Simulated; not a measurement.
Response to strain in TlCl

Take TlCl in the CsCl type structure (space group Pm-3m, No. 221; a = 3.900 Å) as the base. Axes: x, y, z lie along the cube axes.

Strains are applied to the cell and any free atomic positions relax.

Level of theory: PBE (plane waves to 420 eV, PAW, no SOC).

| uniaxial strain ε_zz (%) | band gap (eV) |
|---|---|
| -3 | 1.99 |
| -2.5 | ? |
| -2 | 2.06 |
| -1.5 | 2.09 |
| -1 | 2.13 |
| -0.5 | 2.16 |
| 0 | 2.20 |

Fit E_g = E₀ + Dε (ε in %) to the rows shown and predict the withheld row.

Least squares on the printed values gives E₀ = 2.20 eV, D = 69.4 meV per % of strain (largest residual 0.00 eV); this predicts 2.02 eV, and the run gives 2.02 eV, in agreement.

With Tl present, leaving out spin-orbit coupling can change the band edges. No phonon test of stability was made.

The program is a quantum-chemistry and plane-wave code.
